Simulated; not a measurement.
**PBE against r2SCAN: RbCl, pressure 100 GPa**

The reference is RbCl in the rock salt structure (space group Fm-3m, No. 225; a = 6.698 Å).

(Cell as relaxed with PBE.)

Levels (PAW): PBE (420 eV, without spin-orbit coupling); r2SCAN (500 eV, without spin-orbit coupling).

Each level relaxes its own structure.

| base | PBE | r2SCAN |
|---|---|---|
| volume per atom | 37.56 Å³ | 36.16 Å³ |
| lattice parameter a | 6.698 Å | 6.614 Å |
| band gap | 4.84 eV | 5.55 eV |

The change: cell and atoms relaxed at a pressure of 100 GPa.

| quantity | PBE | r2SCAN |
|---|---|---|
| hole mass | 0.24 mₑ along k, 2.0 mₑ across (at X) | ? |
| lattice parameter a | 5.039 Å | ? |
| shift of the gap caused by the change | -2.96 eV | ? |

Given the PBE results, estimate those of r2SCAN.


- hole mass, r2SCAN: 0.24 mₑ along k, 2.0 mₑ across (at X)
- lattice parameter a, r2SCAN: 5.051 Å
- shift of the gap caused by the change, r2SCAN: -3.20 eV

PBE's lattice parameter a lies 0.0128 Å below r2SCAN's (0.3 %); PBE's shift of the gap caused by the change lies 0.234 eV above r2SCAN's; the two agree on the hole mass. Neither level is exact; r2SCAN is the comparison here, not a measurement.

Load acts through the strain it causes; cell and atoms are relaxed under it. Masses are band curvatures over ±0.01 Å⁻¹ around the edge. Along k means along the line from Γ to the band edge. Stability against distortions was not tested. No other phases were tried under pressure.
